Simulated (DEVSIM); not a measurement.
System: In0.49Ga0.51P n-i-p diode, at 350 K.

Layer 1 from the left is In0.49Ga0.51P, thickness (μm) 1.10, Nd (cm⁻³) 5.6e17, τn (s) 3.2e-9, τp (s) 3.2e-9. Layer 2 from the left is In0.49Ga0.51P, thickness (μm) 0.630, Na (cm⁻³) 5.8e13, τn (s) 3.2e-9, τp (s) 3.2e-9. Layer 3 from the left is In0.49Ga0.51P, thickness (μm) 0.470, Na (cm⁻³) 5.2e17, τn (s) 3.2e-9, τp (s) 3.2e-9.

Left contact: ohmic. Right contact: ohmic. Voltage is applied to the left contact. Recombination: SRH at mid-gap, Auger. Mobility is μmin + (μ − μmin)/(1 + (N/Nref)^α).

This is a model device: material constants are rounded textbook-type values typed into the input, and sizes, dopings and lifetimes were drawn at random. Values at 300 K; Nc and Nv go as T^1.5, mobilities as T to minus their exponent, the gap by Varshni's rule with the affinity fixed.

In0.49Ga0.51P: gap (eV) 1.89, affinity (eV) 4, permittivity 11.8, Nc (cm⁻³) 9e17, Nv (cm⁻³) 1.3e19, μn (cm²/Vs) 1500, μp (cm²/Vs) 80, μn,min 400, μp,min 15, Nref,n 2e16, Nref,p 1.5e17, αn 0.7, αp 0.8, T exponent of μn 1.66, T exponent of μp 2, Cn (cm⁶/s) 3e-30, Cp (cm⁶/s) 3e-30, Varshni α (eV/K) 0.0005, Varshni β (K) 250.

Model (solved in DEVSIM): 1D drift-diffusion, Boltzmann statistics, complete ionisation; no tunnelling, impact ionisation, image-force lowering or self-heating.

Task: What does the simulation give for the dark forward voltage at 1 A/cm², the dark forward voltage at 100 A/cm²?

Result: dark forward voltage at 1 A/cm² 1.360 V; dark forward voltage at 100 A/cm² 1.561 V.
